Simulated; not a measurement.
Hf, response to strain

Take Hf in the hcp (Mg type) structure (space group P6_3/mmc, No. 194; a = 3.198 Å, c = 5.049 Å; relaxed with 0.1 eV smearing) as the base. Axes: x lies along a and z along c of the hexagonal cell.

Strains are applied to the cell and any free atomic positions relax.

Method: r2SCAN, no SOC.

Candidates:
(a) uniaxial strain ε_zz = −3.00 %
(b) uniaxial strain ε_zz = −1.50 %
(c) uniaxial strain ε_zz = −2.50 %
(d) uniaxial strain ε_zz = −2.00 %
(e) uniaxial strain ε_zz = −0.50 %

Notes on the quantities. energy relative to the base: free energy F.

Problem. Order them by energy relative to the base, lowest first.

Solution. (e) uniaxial strain ε_zz = −0.50 % (+0.4 meV/atom), (b) uniaxial strain ε_zz = −1.50 % (+3.3 meV/atom), (d) uniaxial strain ε_zz = −2.00 % (+5.9 meV/atom), (c) uniaxial strain ε_zz = −2.50 % (+9.3 meV/atom), (a) uniaxial strain ε_zz = −3.00 % (+13 meV/atom)

Whether these cells are dynamically stable was not tested. All final runs are without spin polarisation.
